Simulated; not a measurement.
GaAs in the zinc blende type, held in plane at the (001) lattices named and relaxed along the normal at PBE; tensile side. Strains are counted from the cubic lattice with the volume of the relaxed GaAs cell; that cell came out slightly off cubic, so GaAs +1 % stands at 1.030 %. Left out are strains over 5 %, unequal in-plane strains and gaps under 0.1 eV.

Methods: PBE (plane waves to 420 eV, PAW); HSE06 with spin-orbit coupling (plane waves to 420 eV, PAW). Geometries and values that name no level are of the first. Values not marked SOC have no spin–orbit coupling; The HSE06 gaps are taken at PBE geometries; PBE makes the GaAs lattice too long, which lowers these gaps against experiment. HSE06 ran on meshes of its own (4×4×3); its edges and gaps are taken over the mesh and over extra points off it, mostly where PBE has its edges.

```
in-plane lattice of  in-plane strain (%)  HSE06+SOC gap (eV)
-------------------  -------------------  ------------------
Ge                                0.3700                0.85
AlAs +1 %                         0.7100                0.80
GaAs +1 %                          1.030                0.75
InP -2 %                           1.670                0.66
AlAs +2 %                          1.710                0.65
GaAs +2 %                          2.030            withheld
AlAs +3 %                          2.710                0.50
GaAs +3 %                          3.030                0.45
InP                                3.740                0.35
InP +1 %                           4.780                0.19
```

Task: Fit y = a + b x to the rows shown by least squares, with x the second column and y the third, and predict the withheld row.

Result: The fit gives a = 0.906 and b = -0.150, with a root-mean-square miss of 0.002 on the rows shown. At x = 2.030 it predicts 0.60; the run gives 0.60, a miss of 0.00.
